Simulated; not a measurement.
Start of a relaxation of (AlAs)6/(InAs)6 zinc blende (001) superlattice on AlAs:

```
CELL_PARAMETERS angstrom
      4.05122     0.00000     0.00000
      0.00000     4.05122     0.00000
      0.00000     0.00000    36.70779
ATOMIC_POSITIONS crystal
  Al 0.00000 0.00000 0.00000
  As 0.50000 0.00000 0.03901
  Al 0.50000 0.50000 0.07801
  As 0.00000 0.50000 0.11702
  Al 0.00000 0.00000 0.15602
  As 0.50000 0.00000 0.19503
  Al 0.50000 0.50000 0.23403
  As 0.00000 0.50000 0.27304
  Al 0.00000 0.00000 0.31204
  As 0.50000 0.00000 0.35105
  Al 0.50000 0.50000 0.39005
  As 0.00000 0.50000 0.42906
  In 0.00000 0.00000 0.47338
  As 0.50000 0.00000 0.51771
  In 0.50000 0.50000 0.56204
  As 0.00000 0.50000 0.60637
  In 0.00000 0.00000 0.65070
  As 0.50000 0.00000 0.69503
  In 0.50000 0.50000 0.73935
  As 0.00000 0.50000 0.78368
  In 0.00000 0.00000 0.82801
  As 0.50000 0.00000 0.87234
  In 0.50000 0.50000 0.91667
  As 0.00000 0.50000 0.96099
```

Calculation: PBE (plane waves to 420 eV, PAW). Scalar-relativistic, without spin–orbit coupling. Its k-point mesh 8×8×1, Fermi–Dirac width 0.01 eV.

Held fixed: cell quantities a, b, angles; free forces relaxed under 0.02 eV/Å.

What does it relax into, and how much energy is released?

The energy falls by 0.057 eV, and the end has space group P-4m2, which the start had and the run cannot lower.

```
CELL_PARAMETERS angstrom
      4.05122     0.00000     0.00000
      0.00000     4.05122     0.00000
      0.00000     0.00000    37.11912
ATOMIC_POSITIONS crystal
  Al 0.00000 0.00000 0.00204
  As 0.50000 0.00000 0.04070
  Al 0.50000 0.50000 0.07931
  As 0.00000 0.50000 0.11789
  Al 0.00000 0.00000 0.15646
  As 0.50000 0.00000 0.19503
  Al 0.50000 0.50000 0.23359
  As 0.00000 0.50000 0.27216
  Al 0.00000 0.00000 0.31074
  As 0.50000 0.00000 0.34935
  Al 0.50000 0.50000 0.38801
  As 0.00000 0.50000 0.42601
  In 0.00000 0.00000 0.47114
  As 0.50000 0.00000 0.51584
  In 0.50000 0.50000 0.56060
  As 0.00000 0.50000 0.60541
  In 0.00000 0.00000 0.65021
  As 0.50000 0.00000 0.69503
  In 0.50000 0.50000 0.73984
  As 0.00000 0.50000 0.78464
  In 0.00000 0.00000 0.82945
  As 0.50000 0.00000 0.87421
  In 0.50000 0.50000 0.91891
  As 0.00000 0.50000 0.96404
```
